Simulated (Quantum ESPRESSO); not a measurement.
Quick settings and what they miss: AlN (P6_3mc, 8 atoms in the cell)

Self-consistent single point.

```yaml
crystal:
  lattice:
    - [3.07964, 0.00000, 0.00000]
    - [-1.53982, 2.66705, 0.00000]
    - [0.00000, 0.00000, 10.08197]
  atoms:
    - { symbol: Al, position: [0.00000, 0.00000, 0.00000] }
    - { symbol: Al, position: [0.00000, 0.00000, 0.50000] }
    - { symbol: Al, position: [0.66667, 0.33333, 0.75018] }
    - { symbol: Al, position: [0.33333, 0.66667, 0.25018] }
    - { symbol: N, position: [0.00000, 0.00000, 0.81216] }
    - { symbol: N, position: [0.00000, 0.00000, 0.31216] }
    - { symbol: N, position: [0.66667, 0.33333, 0.56329] }
    - { symbol: N, position: [0.33333, 0.66667, 0.06329] }
```

Level of theory: PBE, GBRV 1.5 ultrasoft (PBE) pseudopotentials (plane waves; Quantum ESPRESSO).

Base settings: ecutwfc = 40 Ry; ecutrho = 200 Ry; occupations = smearing; smearing = methfessel-paxton; degauss = 0.0073499 Ry; potentials = {Al: al_pbe_v1.uspp.F.UPF, N: n_pbe_v1.2.uspp.F.UPF}; K_POINTS = automatic 6 6 2 0 0 0; conv_thr = 1e-08 Ry; mixing_beta = 0.4.

Tight run (finer mesh or higher cutoff; not a proven limit): ecutwfc: 40 Ry → 56 Ry; ecutrho: 200 Ry → 280 Ry; conv_thr: 1e-08 Ry → 7.3e-11 Ry; K_POINTS: automatic 6 6 2 0 0 0 → automatic 9 9 3 0 0 0. It gave top of the valence band (on the code's own zero) 7.08 eV; gap on the k-point mesh 4.16 eV; pressure 6.50 GPa; largest force (vector length) 0.277 eV/Å.

Quick runs, as changes from the base:
- A: the base itself
- B: K_POINTS: automatic 6 6 2 0 0 0 → automatic 4 4 4 0 0 0
- C: ecutwfc: 40 Ry → 28 Ry; ecutrho: 200 Ry → 140 Ry; smearing: methfessel-paxton → gaussian; degauss: 0.0073499 Ry → 0.0147 Ry; K_POINTS: automatic 6 6 2 0 0 0 → automatic 4 4 4 1 1 1
- D: ecutwfc: 40 Ry → 24 Ry; ecutrho: 200 Ry → 120 Ry; pseudopotentials: {Al: al_pbe_v1.uspp.F.UPF, N: n_pbe_v1.2.uspp.F.UPF} → {Al: al_lda_v1.uspp.F.UPF, N: n_lda_v1.2.uspp.F.UPF}; K_POINTS: automatic 6 6 2 0 0 0 → automatic 6 6 6 0 0 0 [LDA (PZ)]

Dashes: energy of D, another energy zero.

Gaps are read on each run's own mesh, which may miss the band edges.

† marks runs with another functional, U, potentials or spin treatment: their distance from the tight run is not a convergence error alone.

The count of work is k-points × plane waves × bands × iterations; it is no time. 

The starting cell was generated: these elements placed on a structure prototype, without a prior relaxation; it need not be a known phase or ordering of this composition. Its lattice was rescaled by a random factor within 2.5 % of one. In the base run, with a pressure of about 7 GPa the cell is away from its equilibrium volume at this level.

| run | energy less tight (meV/atom) | pressure less tight (GPa) | largest miss in a force vector (eV/Å) | gap on the mesh less tight (eV) | count of work / tight |
|---|---|---|---|---|---|
| A | 2.9 | 0.08 | 0.002 | -0.127 | 0.24 |
| B | 11.4 | 0.09 | 0.021 | -0.138 | 0.21 |
| C | 90.7 | -8.59 | 0.006 | 0.564 | 0.15 |
| D† | – | -30.29 | 0.010 | -0.280 | 0.25 |

The base run finds a smaller gap than the tight one, whose mesh may miss a band edge.

Among the runs at the tight run's level, the energy misses run from 2.9 to 90.7 meV/atom.

Left out of this page: 3 runs of the series outside the window shown, repeating another row's setting, or not comparable.
